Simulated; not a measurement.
## AlN: response to strain

Base system: AlN in the wurtzite structure (space group P6_3mc, No. 186; a = 3.114 Å, c = 4.983 Å). Axes: x lies along a and z along c of the hexagonal cell.

Strains are applied to the cell and any free atomic positions relax.

Calculations: PBEsol, no spin-orbit coupling.

Candidates:
(a) tensor shear ε_xz = +2.00 %
(b) tensor shear ε_xz = +1.00 %
(c) tensor shear ε_xz = +1.67 %

Notes on the quantities. energy relative to the base: free energy F.

Q: Order them by energy relative to the base, highest first.

A: (a) tensor shear ε_xz = +2.00 % (+5.8 meV/atom), (c) tensor shear ε_xz = +1.67 % (+4.0 meV/atom), (b) tensor shear ε_xz = +1.00 % (+1.4 meV/atom)

No phonon test of stability was made.
